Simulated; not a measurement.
# (MgO)6/(ScN)6 rock salt (001) superlattice on MgO -1.0%

A (001) superlattice of 6 layers of MgO and 6 of ScN (both in the rock salt type), in-plane lattice that of MgO strained by -1 %; the cell holds Mg6O6Sc6N6.

All values below come from PBE (plane waves to 420 eV, PAW). Scalar-relativistic, without spin–orbit coupling; PBE gaps are too small against experiment. Its k-point mesh 10×10×1, Fermi–Dirac width 0.01 eV.

* **period**: 27.02 Å
* **in-plane lattice vector**: 2.978 Å
* **strain of bulk MgO held on this lattice, in plane and along the normal**: -1.00 %, then +0.70 %
* **PBE gap of the superlattice over the mesh and listed points off it**: under 0.05 eV. The ScN is strongly compressed in plane to fit MgO (bulk ScN held on this lattice is under about 45 GPa of in-plane stress and has no PBE gap either), so both this strain and PBE's too small gaps can play a part

```yaml
crystal:
  lattice:
    - [2.97768, 0.00000, 0.00000]
    - [0.00000, 2.97768, 0.00000]
    - [0.00000, 0.00000, 27.01894]
  atoms:
    - { symbol: Mg, position: [0.00000, 0.00000, 0.99920] }
    - { symbol: O, position: [0.50000, 0.50000, 0.99979] }
    - { symbol: Mg, position: [0.50000, 0.50000, 0.07887] }
    - { symbol: O, position: [0.00000, 0.00000, 0.07877] }
    - { symbol: Mg, position: [0.00000, 0.00000, 0.15809] }
    - { symbol: O, position: [0.50000, 0.50000, 0.15810] }
    - { symbol: Mg, position: [0.50000, 0.50000, 0.23737] }
    - { symbol: O, position: [0.00000, 0.00000, 0.23736] }
    - { symbol: Mg, position: [0.00000, 0.00000, 0.31659] }
    - { symbol: O, position: [0.50000, 0.50000, 0.31669] }
    - { symbol: Mg, position: [0.50000, 0.50000, 0.39626] }
    - { symbol: O, position: [0.00000, 0.00000, 0.39567] }
    - { symbol: Sc, position: [0.00000, 0.00000, 0.48055] }
    - { symbol: N, position: [0.50000, 0.50000, 0.48070] }
    - { symbol: Sc, position: [0.50000, 0.50000, 0.56732] }
    - { symbol: N, position: [0.00000, 0.00000, 0.56723] }
    - { symbol: Sc, position: [0.00000, 0.00000, 0.65426] }
    - { symbol: N, position: [0.50000, 0.50000, 0.65426] }
    - { symbol: Sc, position: [0.50000, 0.50000, 0.74120] }
    - { symbol: N, position: [0.00000, 0.00000, 0.74120] }
    - { symbol: Sc, position: [0.00000, 0.00000, 0.82814] }
    - { symbol: N, position: [0.50000, 0.50000, 0.82823] }
    - { symbol: Sc, position: [0.50000, 0.50000, 0.91491] }
    - { symbol: N, position: [0.00000, 0.00000, 0.91476] }
```
